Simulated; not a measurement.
Start from BeTe in the zinc blende structure (space group F-43m, No. 216; a = 5.664 Å). Axes: x, y, z lie along the cube axes.

Modification: tensile biaxial strain of 2.50 % in the plane normal to [111], as in epitaxy on a mismatched substrate; the out-of-plane cell vector and the atoms relax.

The values are results of DFT with PBE, PAW potentials and a 420 eV plane-wave cutoff, without spin-orbit coupling, not measurements.

Task: Give the band edges at the high-symmetry points of the new zone, measured from its valence-band maximum.

Result: 
```
point  valence edge (eV)  conduction edge (eV)
-----  -----------------  --------------------
Γ                   0.00                  3.14
T                  -1.33                  2.55
H₂                 -3.07                  4.98
H₀                 -3.07                  4.98
L                  -1.08                  2.88
S₀                 -2.09                  2.77
S₂                 -2.09                  2.77
F                  -2.45                  1.95
```

The gap is 1.95 eV, indirect, Γ → F.

With Te present, leaving out spin-orbit coupling can change the band edges. Stability against distortions was not tested. k-point labels follow each cell's own Brillouin zone.
